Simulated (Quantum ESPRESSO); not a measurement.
Input and output of a self-consistent single point for FeAs2 (P1, 6 atoms in the cell) (Quantum ESPRESSO).

Computed with LDA (PZ), spin-orbit coupling, PSlibrary fully relativistic ultrasoft (LDA) pseudopotentials (plane waves; Quantum ESPRESSO).

```yaml
crystal:
  lattice:
    - [5.24610, 0.00000, 0.00000]
    - [0.00000, 5.96022, 0.00000]
    - [0.00000, 0.00000, 2.87388]
  atoms:
    - { symbol: Fe, position: [0.00479, 0.99521, 0.00285] }
    - { symbol: Fe, position: [0.48401, 0.49974, 0.49724] }
    - { symbol: As, position: [0.18626, 0.36282, 0.98356] }
    - { symbol: As, position: [0.82684, 0.63988, 0.00411] }
    - { symbol: As, position: [0.67441, 0.14630, 0.49333] }
    - { symbol: As, position: [0.32370, 0.85606, 0.51892] }
```

Reference input (self-consistent single point, DFT, LDA (PZ), plane waves, PSlibrary ultrasoft (LDA) pseudopotentials): ecutwfc = 55 Ry; ecutrho = 330 Ry; occupations = smearing; smearing = fermi-dirac; degauss = 0.000734986 Ry; potentials = {Fe: Fe.pz-n-rrkjus_psl.1.0.0.UPF, As: As.pz-n-rrkjus_psl.1.0.0.UPF}; K_POINTS = automatic 3 3 5 0 0 0; conv_thr = 1e-10 Ry. This run's input differs from it in these lines:

```diff
@@ -17,2 +17,4 @@
   degauss = 0.000734986,
+  noncolin = .true.,
+  lspinorb = .true.,
 /
@@ -22,4 +24,4 @@
 ATOMIC_SPECIES
-Fe    55.8450  Fe.pz-n-rrkjus_psl.1.0.0.UPF
-As    74.9216  As.pz-n-rrkjus_psl.1.0.0.UPF
+Fe    55.8450  Fe.rel-pz-n-rrkjus_psl.1.0.0.UPF
+As    74.9216  As.rel-pz-n-rrkjus_psl.1.0.0.UPF
 CELL_PARAMETERS angstrom
```

The program printed (abridged):

```
     Self-consistent Calculation

     iteration #  1     ecut=    55.00 Ry     beta= 0.70

     total energy              =    -203.72773139 Ry
     estimated scf accuracy    <       0.52112621 Ry

     iteration #  2     ecut=    55.00 Ry     beta= 0.70

     total energy              =    -202.80140763 Ry
     estimated scf accuracy    <      14.00393185 Ry

     iteration #  3     ecut=    55.00 Ry     beta= 0.70

     total energy              =    -204.04046786 Ry
     estimated scf accuracy    <       0.03015881 Ry

   [... 12 blocks of this kind left out ...]

     iteration # 16     ecut=    55.00 Ry     beta= 0.70

     total energy              =    -204.05437065 Ry
     estimated scf accuracy    <          1.6E-09 Ry

     iteration # 17     ecut=    55.00 Ry     beta= 0.70
     End of self-consistent calculation

     the Fermi energy is    10.3845 ev

!    total energy              =    -204.05437065 Ry
     estimated scf accuracy    <          9.2E-11 Ry
     smearing contrib. (-TS)   =      -0.00000000 Ry
     internal energy E=F+TS    =    -204.05437065 Ry

     convergence has been achieved in  17 iterations

     Forces acting on atoms (cartesian axes, Ry/au):

     atom    1 type  1   force =    -0.01947243    0.02572150   -0.00066207
     atom    2 type  1   force =     0.06786887    0.01268868   -0.00282240
     atom    3 type  2   force =    -0.03642433   -0.02536017    0.01248586
     atom    4 type  2   force =    -0.02031334   -0.00570994   -0.00191332
     atom    5 type  2   force =     0.02009920   -0.02860427    0.00347679
     atom    6 type  2   force =    -0.01175798    0.02126421   -0.01056487

     Total force =     0.101623     Total SCF correction =     0.000011

          total   stress  (Ry/bohr**3)                   (kbar)     P=      -48.55
  -0.00031355   0.00000547  -0.00004798          -46.12        0.80       -7.06
   0.00000547  -0.00038630  -0.00000272            0.80      -56.83       -0.40
  -0.00004798  -0.00000272  -0.00029017           -7.06       -0.40      -42.69

   JOB DONE.
```

The run converged in 17 iterations. Against the reference run the pressure hardly changes (-4.95 to -4.85 GPa), the largest force moves little (1.776 to 1.777 eV/Å) and the gap on the mesh moves little (0.375 to 0.369 eV).

The starting cell comes from a database of computed structures (which also holds hypothetical and non-ambient phases and stackings), without a prior relaxation at this level. Its atoms were displaced at random from the sites of space group no. 58. With a pressure of about -5 GPa the cell is away from its equilibrium volume at this level. Forces in this geometry exceed 1 eV/Å.

Cost on one core of a shared machine: roughly 4 min.
